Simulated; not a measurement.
## Pulling apart bcc Nb on a (100) plane

A periodic column of 8 atoms of bcc Nb on a (100) plane, 13.2 Å high with a cross-section of 10.96 Å², is opened rigidly by δ between two planes (Nb and Nb) that lie 1.66 Å apart in the crystal; no atom relaxes. E is the energy per area over the closed crystal. It reaches 4.86 J/m² at δ = 3.5 Å and 5.097 J/m² at 7 Å, which is taken as W, the work of separation into unrelaxed faces. Rose's binding relation, made for metals, has E = W·[1 - (1 + t)·exp(-t)] with t = δ/λ, so each row gives a t, and t should be a line through zero in δ. At large t a small error in W moves t much: 1 % in W is about 0.05 at t = 3. The numbers are results of PBE (plane waves to 420 eV, PAW), not measurements. All rows share a 13×13×4 k mesh and Fermi-Dirac smearing of 0.1 eV (energies taken to zero smearing), without spin polarisation or spin-orbit coupling.

```csv
δ (Å),t,E (J/m²)
0.30,0.42,0.342
0.45,0.64,0.684
0.60,0.86,1.077
0.80,1.15,1.630
1.00,1.45,2.166
1.70,?,?
```

Fit t against δ with a straight line, and predict the withheld value at δ = 1.70.

With u = δ - 0.63, the rows have u = -0.33000, -0.18000, -0.03000, 0.17000, 0.37000. Means: u 0, t 0.904. About the means, the sum of products is 0.45240 and the sum of squares of u is 0.30800; the slope is their ratio. Least squares gives t = 0.904 + 1.469·u. Residuals (row less fit): 0.001, 0.000, 0.000, -0.004, 0.002; standard error 0.003 (degrees of freedom: 3). The slope gives λ = 0.68 Å, and the line's value at δ = 0 is -0.02, where the relation has zero. The relation's largest opening stress is W/(e·λ) = 5.097/(2.718 × 0.68) × 10 = 28 GPa; the steepest step between computed openings has 28 GPa. At the withheld row, u = 1.07000, so t = 0.904 + 1.469 × 1.07000 = 2.476. The calculation gives 2.40, 0.076 below the prediction (3.8 % of the range of t in the table). The row lies outside the fitted rows, so this is an extrapolation.

 Openings of 0.15, 1.3, 2.2 and 2.8 Å were run too and aren't shown. Only series are tabulated where E rises all the way to W of 0.6 J/m² or more and the shown t lie near a line through zero, so the table doesn't show how often the relation holds.

In energy, the predicted t means E = 5.097 × [1 - (1 + 2.48)·exp(-2.48)] = 3.61 J/m², against 3.52 J/m² from the run.

Each row is one calculation, so residuals can be the form's limits or numerical noise.
